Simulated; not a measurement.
Consider Li₂Se in the anti-fluorite structure (space group Fm-3m, No. 225; a = 5.945 Å).

Method: PBEsol (PAW; 420 eV plane waves; spin-orbit coupling left out).

Before the change:

* **Smallest direct gap**: 3.36 eV

Perturbation: the cell is scaled by 0.9950 in all directions, atoms relaxed at fixed cell.

Q: How does this affect the mean gap deformation potential ΔEg/Δln V (Eg being the fundamental gap, indirect from Γ to X), smallest direct gap and energy relative to the base?

A: The mean gap deformation potential ΔEg/Δln V of the indirect Γ–X gap comes out as +0.9 eV, so this gap shrinks slightly on compression; the smallest direct gap goes up by 0.064 eV to 3.43 eV; the energy grows by 0.4 meV/atom.

The cells carry an imposed strain or load. Stability against distortions was not tested.
